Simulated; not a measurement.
Where the default PAW files enter, the runs use the earlier of the program's two default sets.

Crystal: PbI2 (P-3m1, CdI2 type, 3 atoms a cell, 41.8 Å³ an atom); planes in its conventional cell.

Computed with r2SCAN (plane waves, PAW).

No gap correction and no spin-orbit coupling; mid-gap values are interpolated between computed energies. κ is the slowest decay found on a mesh of wavevectors in the plane: 12×12 for (001), 8×6 for (100), 6×4 for (110) and (111). Differences of 0.01 1/Å between planes may come from these meshes.

```tsv
plane	area of the cell (Å²)	mid-gap κ (1/Å)	largest κ in the gap (1/Å)
(001)	18.0	0.28	0.28
(100)	31.8	(withheld)	(withheld)
(110)	55.1	(withheld)	(withheld)
(111)	58.0	(withheld)	(withheld)
```

The slowest decay depends on the direction. Supply the withheld values.


- (100), mid-gap κ (1/Å): 0.20
- (100), largest κ in the gap (1/Å): 0.21
- (110), mid-gap κ (1/Å): 0.21
- (110), largest κ in the gap (1/Å): 0.22
- (111), mid-gap κ (1/Å): 0.21
- (111), largest κ in the gap (1/Å): 0.21
